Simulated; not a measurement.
Terminations of the (111) surface of silicon, measured from the surface 'H on every dangling bond'. Atoms come from or go to: B: alpha boron, C: graphite, Cl: ½ Cl2(g), F: ½ F2(g), Ge: germanium, H: ½ H2(g), P: black phosphorus, Si: silicon. ΔE is the energy of forming the row's surface from that one (negative: more stable at these reservoirs); the vacuum level's shift is aligned on the shared bottom. No zero-point or thermal terms. These are constructed structures in small cells; real faces may alloy, dewet or reconstruct in larger ones, and not all known structures of the face are among them. Slabs of about 14 Å, Fermi-Dirac smearing of 0.025 eV. Bottom of the slabs: built like the top, H on every dangling bond, free. Relaxed from the named starts with such symmetry as they have, on meshes of like density; energies extrapolated to zero smearing; spin only where a row says so; no spin-orbit coupling, no U. Brackets mark spin-polarised runs, whose order is one that fits the cell. Where a second, spin-polarised start was run, the lower counts. A dash marks a value that is undefined for that row (no clear gap, or no work function of a gapped slab) or was not read reliably on its mesh.

Method: PBE (plane waves to 420 eV, PAW).

```json
[
 {"surface": "B on one of 4 surface atoms (three bonds, no cap there), Cl on every dangling bond elsewhere", "atoms added per 1x1": "+0.25 B, +0.75 Cl, -1 H, -0.25 Si", "ΔE per 1x1 (eV)": "___", "shift of the vacuum level (eV)": "1.08", "work function (eV)": "–"},
 {"surface": "Ge on all atoms bonded under the surface atoms, no caps", "atoms added per 1x1": "+1 Ge, -1 H, -1 Si", "ΔE per 1x1 (eV)": "___", "shift of the vacuum level (eV)": "0.42", "work function (eV)": "4.67"},
 {"surface": "Ge on one of 4 surface atoms, H on every dangling bond", "atoms added per 1x1": "+0.25 Ge, -0.25 Si", "ΔE per 1x1 (eV)": "0.04", "shift of the vacuum level (eV)": "0.00", "work function (eV)": "–"},
 {"surface": "P on one of 4 surface atoms, no caps [spin, 1.0 μB a cell]", "atoms added per 1x1": "-1 H, +0.25 P, -0.25 Si", "ΔE per 1x1 (eV)": "0.80", "shift of the vacuum level (eV)": "0.32", "work function (eV)": "–"},
 {"surface": "F on every dangling bond", "atoms added per 1x1": "+1 F, -1 H", "ΔE per 1x1 (eV)": "-3.57", "shift of the vacuum level (eV)": "1.95", "work function (eV)": "–"},
 {"surface": "H on every dangling bond", "atoms added per 1x1": "none", "ΔE per 1x1 (eV)": "0.00", "shift of the vacuum level (eV)": "0.00", "work function (eV)": "–"},
 {"surface": "Ge on one of 4 surface atoms, no caps", "atoms added per 1x1": "+0.25 Ge, -1 H, -0.25 Si", "ΔE per 1x1 (eV)": "___", "shift of the vacuum level (eV)": "0.02", "work function (eV)": "4.40"},
 {"surface": "C on one of 4 atoms under the surface, H on every dangling bond", "atoms added per 1x1": "+0.25 C, -0.25 Si", "ΔE per 1x1 (eV)": "0.37", "shift of the vacuum level (eV)": "-0.09", "work function (eV)": "–"},
 {"surface": "no caps [spin, 4.0 μB a cell]", "atoms added per 1x1": "-1 H", "ΔE per 1x1 (eV)": "___", "shift of the vacuum level (eV)": "0.18", "work function (eV)": "–"},
 {"surface": "C on one of 4 atoms under the surface, Cl on every dangling bond", "atoms added per 1x1": "+0.25 C, +1 Cl, -1 H, -0.25 Si", "ΔE per 1x1 (eV)": "-1.12", "shift of the vacuum level (eV)": "0.97", "work function (eV)": "–"},
 {"surface": "Ge on one of 4 atoms of the third shell, H on every dangling bond", "atoms added per 1x1": "+0.25 Ge, -0.25 Si", "ΔE per 1x1 (eV)": "0.02", "shift of the vacuum level (eV)": "0.00", "work function (eV)": "–"},
 {"surface": "Ge on one of 4 atoms under the surface, H on every dangling bond", "atoms added per 1x1": "+0.25 Ge, -0.25 Si", "ΔE per 1x1 (eV)": "0.02", "shift of the vacuum level (eV)": "-0.01", "work function (eV)": "–"}
]
```

**Question.** Some entries are withheld; supply them.

**Answer.** 
- B on one of 4 surface atoms (three bonds, no cap there), Cl on every dangling bond elsewhere, ΔE per 1x1 (eV): -0.76
- Ge on all atoms bonded under the surface atoms, no caps, ΔE per 1x1 (eV): 1.33
- Ge on one of 4 surface atoms, no caps, ΔE per 1x1 (eV): 1.04
- no caps [spin, 4.0 μB a cell], ΔE per 1x1 (eV): 1.13
